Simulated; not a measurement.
Energy of AlP in a hypothetical litharge-type structure (space group No. 129) less that of zinc-blende AlP, by level of theory

No measured value is used here.

| level (code) | value (meV/atom) |
|---|---|
| PBE | 803 |
| PBEsol | 706 |
| PBE-D3(BJ) | [?] |

Task: Complete the blanks.

Result: 
- PBE-D3(BJ), value (meV/atom): 733

Each level is taken at its own relaxed cell. The program's density-functional and Hartree–Fock values are scalar-relativistic unless marked +SOC, with PAW data made under PBE.
